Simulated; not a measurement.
## Alloy series in Mg3Sb2

The parent structure is Mg3Sb2 (space group P-3m1, No. 164; a = 4.5669 Å, c = 7.2470 Å).

The other end (x = 1) is Mg3Sn2 (space group P-3m1, No. 164; a hypothetical phase, not in the database extracts checked): 25.93 Å³/atom, gap zero; this end may not be an ambient phase.

Sn replaces a fraction x of Sb; each row is one arrangement (x, atoms in the cell, starting space group or random), fully relaxed.

Calculations: r2SCAN, spin-orbit coupling left out.

Notes on the quantities. mixing energy: to 0.01 eV only: unlike meshes or grids; against an end that may be hypothetical.

```tsv
variant	shortest interatomic distance	mixing energy
base	2.819 Å	–
x(Sn) = 0.25, 10 atoms, P3m1	2.811 Å	+0.02 eV/atom
x(Sn) = 0.5, 5 atoms, P3m1	2.834 Å	+0.04 eV/atom
x(Sn) = 0.5, 10 atoms, C2/m	2.821 Å	–
x(Sn) = 0.5, 10 atoms, P2_1/m	2.852 Å	0.00 eV/atom
```

These are small ordered cells, not random alloys; other orderings at the same x differ. With Sb present, leaving out spin-orbit coupling can change the band edges. No phonon test of stability was made. The final runs are not spin-polarised. An odd electron count without spin: Mg6SnSb3 and Mg3SnSb.
